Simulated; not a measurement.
A geometry from early in the relaxation of monolayer GaSe under +6 % biaxial strain.

```xyz
4
Lattice="4.0430 0.0000 0.0000 -2.0215 3.5014 0.0000 0.0000 0.0000 24.0000" Properties=species:S:1:pos:R:3 pbc="T T T"
Ga     0.0000     2.3342    13.2342
Ga     0.0000     2.3342    10.7658
Se     2.0215     1.1671    14.4063
Se     2.0215     1.1671     9.5937
```

Model: 4-atom slab, 12x12x1 mesh, Fermi-Dirac 0.025 eV, dipole correction, one frame; held to the start's symmetry, so lower structures may exist; no spin, no spin-orbit, no U.

**Question.** Which of the free atoms feel forces over three tenths of the largest with PBE, and what are they?

**Answer.** 

```csv
atom,Fx (eV/Å),Fy,Fz
Ga1,0.00,0.00,0.65
Ga2,0.00,0.00,-0.65
Se3,0.00,0.00,-0.60
Se4,0.00,0.00,0.60
```
